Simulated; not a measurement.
A computed series for HfC: response to strain

Consider HfC in the rock salt structure (space group Fm-3m, No. 225; a = 4.651 Å; relaxed with 0.1 eV smearing). Axes: x, y, z lie along the cube axes.

Strains are applied to the cell and any free atomic positions relax; under biaxial strain the out-of-plane vector relaxes too.

Calculations: PBE (PAW, scalar-relativistic without spin-orbit coupling).

```csv
"biaxial strain, plane normal [111], relaxed out of plane (%)",out-of-plane strain (%)
-2.5,1.31
-2.08,1.09
-1.67,0.87
-1.25,0.65
-0.83,0.43
-0.42,?
0,0.00
```

### Question
Fit ε⊥ = −νε + γε² (strains in %) to the rows shown and predict the withheld row.

### Answer
Least squares on the printed values gives ν = 0.52 (the biaxial Poisson response) and γ = 0.004 (largest residual 0.00 %); this predicts 0.22 %, and the run gives 0.22 %, in agreement.

Stability against distortions was not tested. The final runs are not spin-polarised.
